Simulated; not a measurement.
Subject: the formation energy of KAl13 (Fm-3) from the elements. Reaction: K (bcc) + 13 Al (fcc) → KAl13 (Fm-3). A negative value means that the right-hand side lies lower. The value is per atom of the solid.

KAl13 (Fm-3), 14 atoms in the cell; this is a structure built by hand that this text hasn't matched to a measured one, k-point mesh 8×8×8 on the run's own vectors.
```
Al13K
1.0
    0.00000     5.31866     5.31866
    5.31866     0.00000     5.31866
    5.31866     5.31866     0.00000
K Al
1 13
Direct
  0.50000   0.50000   0.50000
  0.00000   0.00000   0.00000
  0.34740   0.07696   0.65260
  0.07696   0.92304   0.65260
  0.92304   0.34740   0.65260
  0.92304   0.65260   0.07696
  0.65260   0.34740   0.07696
  0.34740   0.92304   0.07696
  0.07696   0.34740   0.92304
  0.34740   0.65260   0.92304
  0.65260   0.07696   0.92304
  0.65260   0.92304   0.34740
  0.92304   0.07696   0.34740
  0.07696   0.65260   0.34740
```

K (bcc, Im-3m), 1 atom in the cell, k-point mesh 16×16×16 on the run's own vectors. Conventional cell: a = 5.174 Å, b = 5.174 Å, c = 5.174 Å, α = 90.00°, β = 90.00°, γ = 90.00°.

Al (fcc, Fm-3m), 1 atom in the cell, k-point mesh 26×26×26 on the run's own vectors. Conventional cell: a = 3.9834 Å, b = 3.9834 Å, c = 3.9834 Å, α = 90.00°, β = 90.00°, γ = 90.00°.

Computed with an electronic-structure code (plane waves, PAW), the program's default PAW set, cutoff 420 eV, 500 eV for r2SCAN. The structures are at rest with PBE+D3(BJ); other levels are single points on them. Neutral cells; Fermi-Dirac smearing of at most 0.10 eV in the solids, energies taken to zero width. The lattices are those relaxed with PBE+D3(BJ), so at other levels the solids can be strained, which adds to the spread. A dispersion term (D3(BJ), or D4 for r2SCAN) was computed beside these levels and is taken off wherever the name lacks it. The PAW files were made for PBE and serve at the other functionals too. Space groups of crystals are read within 0.01 Å. Static lattices, no vibrational contributions. The structures are the rest points that the relaxations reached, not proven lowest.

Estimate the value that PBE returns for this input.

0.28 eV/atom, for K (bcc) + 13 Al (fcc) → KAl13 (Fm-3).

List the value at the remaining levels and say how far they part.


```csv
Functional,value (eV/atom),less PBE
PBE+D3(BJ),0.35,0.07
r2SCAN,0.30,0.02
```

The levels shown span 0.07 eV/atom, from PBE (0.28) to PBE+D3(BJ) (0.35).

The program is a code for electronic structure.
